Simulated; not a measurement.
Consider a (001) superlattice of 17 layers of MgO and 3 of TiC (both in the rock salt type), in-plane lattice that of MgO; the cell holds Mg17O17Ti3C3.

Calculation: PBE (plane waves to 420 eV, PAW). Scalar-relativistic, without spin–orbit coupling; the runs are not spin-polarised. Its k-point mesh 12×12×1, Fermi–Dirac width 0.05 eV.

Question: Predict its period.

Answer: 
| Item | Result |
|---|---|
| period | 42.97 Å |
| in-plane lattice vector | 3.008 Å |
| strain of bulk TiC held on this lattice, in plane and along the normal | -1.83 %, then +0.88 % |
